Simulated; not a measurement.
# A computed series for PbI2: thickness series

Take PbI2 in the CdI2 type structure (space group P-3m1, No. 164; a = 4.559 Å, c = 6.973 Å) as the base.

Free-standing slabs (3 atom(s) a layer) normal to the stacking axis with 15 Å of vacuum; in-plane cell relaxed.

Computed with PBE-D3(BJ), no spin-orbit coupling.

Notes on the quantities. electron mass: in plane.

| case | electron mass | in-plane lattice parameter a | gap character |
|---|---|---|---|
| base | – | 4.559 Å | – |
| 1 layer | 0.27 mₑ (at Γ) | 4.553 Å | indirect, K–Γ (67 % along) → Γ |
| 2 layers | 0.25 mₑ (at Γ) | 4.556 Å | indirect, K–Γ (83 % along) → Γ |
| 3 layers | 0.25 mₑ (at Γ) | 4.557 Å | direct at Γ |
| 4 layers | 0.25 mₑ (at Γ) | 4.558 Å | direct at Γ |

Spin-orbit coupling, missing from the scalar runs, can matter with I and Pb. Effective masses come from finite differences of ±0.01 Å⁻¹. Whether these cells are dynamically stable was not tested.
